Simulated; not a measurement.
**Mg2Sn: energy against volume**

Mg2Sn (antifluorite, Fm-3m, 26.406 Å³/atom at rest, cube axes along x, y and z) under an equal strain ε along all three axes. PBE in a plane-wave DFT program (PAW, default set), 420 eV, 15×15×15 Γ-centred mesh, Fermi-Dirac smearing 0.10 eV; ions are relaxed within the symmetry of each cell.

Here V stands for volume and E for E less E0.

```
volume (Å³/atom)  E less E0 (meV/atom)  pressure (GPa)
----------------  --------------------  --------------
24.854                           12.56            2.78
25.236                            6.89            2.02
25.622                            2.97            1.30
26.012                            0.69            0.63
26.406                            0.00            0.00
26.805                            0.81           -0.59
27.207                            3.04           -1.13
27.613                            6.63           -1.64
28.023                           11.51           -2.11
28.855                               ?               ?
```

Fit E of the 9 rows that show it with the third-order Birch-Murnaghan form, a cubic in V^(-2/3). With u = V^(-2/3) - 0.1128, the rows have u = 0.0046183, 0.0034304, 0.0022601, 0.0011071, -0.0000288, -0.0011507, -0.0022532, -0.0033395, -0.0044097. Least squares gives E = -0.002 - 25.5·u + 590235·u² + 917167·u³. Residuals (row less fit): 0.000, -0.003, 0.004, -0.004, 0.001, 0.003, -0.002, -0.001, 0.001; standard error 0.003 (degrees of freedom: 5). Its minimum lies at u = 0.0000216, so V0 = (0.1128216)^(-3/2) = 26.39. There d²E/du² = 1181000 and d³E/du³ = 5503000, so B0 = (4/9) × 26.39^(-7/3) × 1181000 × 0.160218 = 40.6 GPa (the last factor turns the table's units into GPa).

### Question
Estimate the missing E (V = 28.855); what did the run itself give?

### Answer
u = -0.0065034, so E = -0.002 - 25.5 × (-0.0065034) + 590235 × (-0.0065034)² + 917167 × (-0.0065034)³ = 24.875 meV/atom. The calculation gives 24.87 meV/atom, 0.005 meV/atom below the prediction (0.0 % of the range of E in the table). The row lies outside the fitted rows, so this is an extrapolation. The fitted rows scatter only by rounding.

This level leaves no gap over 0.05 eV at strains ε of -2.00, -1.50, -1.00, -0.50, 0.00, 0.50, 1.00, 1.50, 2.00 and 3.00 %, where the mesh may be coarse. Other structures, which can take over under pressure, weren't tried. Rows are the converged runs of the series near zero and its far end; series whose fitted rows scatter by over a few per cent of the range, as at a crossing or softening among them, aren't shown in this form.
